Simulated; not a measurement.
Starting structure for Li on the 1x1 (100) surface of monoclinic ZrO2 (cut with top plane 2 O), one in a 1x1 cell, started at the site 'top O'.

Host crystal: monoclinic ZrO2, with a band gap (PBE, scalar-relativistic without spin-orbit coupling).

```xyz
25
Lattice="5.2418 0.0000 0.0000 0.0000 5.3788 0.0000 0.0000 0.0000 29.0000" Properties=species:S:1:pos:R:3 pbc="T T T"
O      1.0287     4.6930     9.7952
O      1.5922     2.0036     9.7952
Zr     0.3851     0.8845    10.8571
Zr     2.2357     3.5739    10.8571
O      3.8845     4.8514    11.6201
O      3.9781     2.1620    11.6201
O      1.2717     2.3532    12.3069
O      1.3492     5.0426    12.3069
Zr     2.9062     0.9371    13.0821
Zr     4.9565     3.6265    13.0821
O      3.4997     2.6974    14.1411
O      4.3629     5.3869    14.1411
O      0.8788     3.6274    14.8589
O      1.7420     0.9380    14.8589
Zr     0.2853     0.0089    15.9179
Zr     2.3356     2.6983    15.9179
O      3.8926     3.9717    16.6931
O      3.9701     1.2823    16.6931
O      1.2636     1.4734    17.3799
O      1.3573     4.1628    17.3799
Zr     3.0060     0.0615    18.1429
Zr     4.8566     2.7509    18.1429
O      3.6495     1.6319    19.2048
O      4.2131     4.3213    19.2048
Li     3.6495     1.6319    21.1848
```

Level of theory: PBE (plane waves to 420 eV, PAW).

Model: 25-atom slab, 9.4 Å thick at the start under the adsorbate (thin: gaps and levels are the slab's own), 4x4x1 mesh, Fermi-Dirac 0.01 eV, dipole correction, 12 atoms held, the rest relaxed; no symmetry held; spin-polarised, no spin-orbit, no U, no dispersion correction. Held atoms (counted from 1): 1, 2, 3, 4, 5, 6, 7, 8, 9, 10, 11, 12.

**Question.** Which atoms move most when this structure relaxes, how far, and what energy is gained?

**Answer.** the energy falls by 0.93 eV. The run ends with a moment of 0.5 μB a cell, a value that depends on the mesh. At the end Li is bonded to 2 O, both at 1.8 Å; the nearest Zr is 2.9 Å away. In PBE this end state is, or lies within 0.03 eV of, the lowest of the starts that converged. Moves over a fifth of the largest (Å, atoms counted from 1):

```
atom     Δx     Δy     Δz
----  -----  -----  -----
Li25  -0.62   1.11  -0.89
O24   -0.35  -0.27   0.12
```

Path of the relaxation:

```json
[
 {"step": "1", "E − E_final (eV)": "0.930", "largest force component (eV/Å)": "1.863"},
 {"step": "3", "E − E_final (eV)": "0.730", "largest force component (eV/Å)": "1.253"},
 {"step": "5", "E − E_final (eV)": "0.630", "largest force component (eV/Å)": "0.188"},
 {"step": "7", "E − E_final (eV)": "0.484", "largest force component (eV/Å)": "0.434"},
 {"step": "10", "E − E_final (eV)": "0.050", "largest force component (eV/Å)": "0.209"},
 {"step": "12", "E − E_final (eV)": "0.006", "largest force component (eV/Å)": "0.181"},
 {"step": "14", "E − E_final (eV)": "0.000", "largest force component (eV/Å)": "0.040"},
 {"step": "16", "E − E_final (eV)": "0.000", "largest force component (eV/Å)": "0.019"}
]
```
